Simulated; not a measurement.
Structures of equal composition on the (100) surface of germanium: 1 pair of surface atoms bonded, Si on one of 2 surface atoms, H on every dangling bond; 1 pair of surface atoms bonded, Si on one of 2 atoms of the third shell, H on every dangling bond; 1 pair of surface atoms bonded, Si on one of 2 atoms under the surface, H on every dangling bond. The slabs share one bottom face, and each structure is named by its start. These are constructed structures in small cells; real faces may alloy, dewet or reconstruct in larger ones, and not all known structures of the face are among them. Slabs of 20 Ge and Si atoms plus 4 H per cell, Fermi-Dirac smearing of 0.025 eV. Bottom of the slabs: built like the top, H on every dangling bond, free. Relaxed from the named starts with such symmetry as they have, on meshes of like density; energies extrapolated to zero smearing; spin only where a row says so; no spin-orbit coupling, no U. Brackets mark spin-polarised runs, whose order is one that fits the cell. Where a second, spin-polarised start was run, the lower counts.

All values below come from PBE (plane waves to 420 eV, PAW).

Task: Rank these by energy per 1x1 cell (lowest first), as PBE gives it.

Result: 1 pair of surface atoms bonded, Si on one of 2 surface atoms, H on every dangling bond (0.000 eV), 1 pair of surface atoms bonded, Si on one of 2 atoms under the surface, H on every dangling bond (0.067 eV), 1 pair of surface atoms bonded, Si on one of 2 atoms of the third shell, H on every dangling bond (0.096 eV)
